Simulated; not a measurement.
Consider CuI in the zinc blende structure (space group F-43m, No. 216).

Space group F-43m (No. 216); a = 6.023 Å, b = 6.023 Å, c = 6.023 Å, α = 90.00°, β = 90.00°, γ = 90.00°

```tsv
atom	site	symmetry	x	y	z
I	4c	-43m	0.2500	0.2500	0.2500
Cu	4a	-43m	0.0000	0.0000	0.0000
```
(The calculation used a cell of 2 atoms; values per cell refer to that cell.)

The other end (x = 1) is AgI in the zinc blende structure (space group F-43m, No. 216): 35.55 Å³/atom, gap 1.82 eV.

The values are results of r2SCAN, PAW, 500 eV (without spin-orbit coupling), not measurements.

Ag replaces a fraction x of Cu; each row is one arrangement (x, atoms in the cell, starting space group or random), fully relaxed.

One change was made to it. Results:

The mean first-shell distances is Cu–I 2.625 Å (end compound 2.608 Å), Ag–I 2.804 Å (end compound 2.848 Å); the mixing energy is +12 meV/atom; the band gap falls by 0.12 eV to 1.55 eV; the electron mass is still 0.18 mₑ (at Γ); the volume per atom grows by 1.92 Å³ to 29.23 Å³.

Problem. Name the change that was made.
(A) x(Ag) = 0.25, 8 atoms, P-43m
(B) x(Ag) = 0.25, 8 atoms, P-4m2
(C) x(Ag) = 0.25, 8 atoms, Amm2
(D) x(Ag) = 0.75, 8 atoms, P-4m2
(E) x(Ag) = 0.75, 8 atoms, Pmm2

Solution. A, x(Ag) = 0.25, 8 atoms, P-43m. For comparison, the mean first-shell distances in the other runs: x(Ag) = 0.25, 8 atoms, Amm2 gives Cu–I 2.631 Å (end compound 2.608 Å), Ag–I 2.791 Å (end compound 2.848 Å); x(Ag) = 0.25, 8 atoms, P-4m2 gives Cu–I 2.615 Å (end compound 2.608 Å), Ag–I 2.834 Å (end compound 2.848 Å); x(Ag) = 0.75, 8 atoms, Pmm2 gives Cu–I 2.630 Å (end compound 2.608 Å), Ag–I 2.843 Å (end compound 2.848 Å); x(Ag) = 0.75, 8 atoms, P-4m2 gives Cu–I 2.642 Å (end compound 2.608 Å), Ag–I 2.839 Å (end compound 2.848 Å).

Each cell is one ordered arrangement of few atoms, which overstates ordering effects compared with a random alloy. Spin-orbit coupling, missing from the scalar runs, can matter with I. Effective masses come from finite differences of ±0.01 Å⁻¹. No phonon test of stability was made. All final runs are without spin polarisation.
